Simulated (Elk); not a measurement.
## Short convergence ladders for Cd (P-3m1, 2 atoms in the cell)

```yaml
crystal:
  lattice:
    - [1.48553, -2.57301, 0.00000]
    - [1.48553, 2.57301, 0.00000]
    - [0.00000, 0.00000, 5.60314]
  atoms:
    - { symbol: Cd, position: [0.33333, 0.66667, 0.25892] }
    - { symbol: Cd, position: [0.66667, 0.33333, 0.75000] }
```

Base method: PBE, all-electron FP-LAPW, Elk's shipped species files, APW+lo basis with extra local orbitals (Elk).

Base settings: xctype = 20; rgkmax = 7.5; swidth = 0.00367493 Ha; ngridk = 6 6 3; gmaxvr = 16 1/bohr; nxlo = 2; lorbcnd = true; lmaxi = 3; maxscl = 100.

**The k-point mesh at a smearing width of 0.02 eV**

In this ladder: swidth = 0.000734986 Ha.

Only quantities that move along the ladder and can be compared are tabulated.

```tsv
ngridk	free energy less the last step's (meV/atom)
5 5 2	86.00
5 5 3	9.99
7 7 3	-30.21
8 8 4	10.59
10 10 5	-8.77
11 11 6	4.08
14 14 7	2.17
17 17 8	0.00
```

State of the free energy at the end of the ladder: still drifting one way, by 4.1 meV/atom over the last two steps, so the last step is no safe reference.

**The width of Gaussian smearing**

In this ladder: ngridk = 10 10 5; stype = 0.

Narrow widths need finer meshes than wide ones, so the last steps can hold mesh noise.

Only quantities that move along the ladder and can be compared are tabulated; pressure and forces are left out, as mesh noise rules them at narrow widths.

```csv
swidth,total energy (no entropy term) less the last step's (meV/atom)
0.0367493 Ha,87.10
0.0183747 Ha,18.37
0.0110248 Ha,4.59
0.00734986 Ha,1.52
0.00367493 Ha,0.21
0.00183747 Ha,0.00
```

Widest swidth that holds the total energy (no entropy term) within 0.5 meV/atom of the last step, with all finer ones: 0.00367493 Ha; the step before is off by 1.5 meV/atom.

On the base run: the starting cell has typed, rounded lattice constants, without a prior relaxation at this level. Its lattice was rescaled by up to half a per cent. One atom was moved a little off its site on purpose. Values depend on the basis (sphere radii, cutoffs, local orbitals), which need not be converged. Without a gap this mesh is coarse (it stands for a supercell whose shortest vector is 17 Å).

Left out of this page: 2 runs of the series outside the window shown, repeating another row's setting, or not comparable.
